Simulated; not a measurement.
Data:

```xyz
3
Lattice="3.6057 0.0000 0.0000 -1.8028 3.1301 0.0000 0.0000 0.0000 5.7680" Properties=species:S:1:pos:R:3 pbc="T T T"
Hf     0.0000     0.0000     0.0000
S      0.0000     2.0858     1.4545
S      1.8028     1.0443     4.3135
```

No spin polarisation.

The values are results of PBE-D3(BJ), no spin-orbit coupling, not measurements. Settings: 11×11×6 k-points, 0.05 eV Fermi–Dirac smearing.

Question: What gap character does the calculation give?

Answer: Indirect, Γ → M₂.

Question: What is the computed stress (xx, yy, zz, yz, xz, xy; compression positive)?

Answer: (-0.06, -0.34, -0.02, -0.02, 0.00, 0.00) GPa.

Question: What band gap does the calculation give?

Answer: 0.86 eV.

With Hf present, leaving out spin-orbit coupling can change the band edges. The cells carry an imposed strain or load. No phonon test of stability was made. The cell was made from HfS2 in the CdI2 type structure (space group P-3m1, No. 164; layered, stacked along the Cartesian z axis) by this change: uniaxial strain ε_yy = +0.24 %.
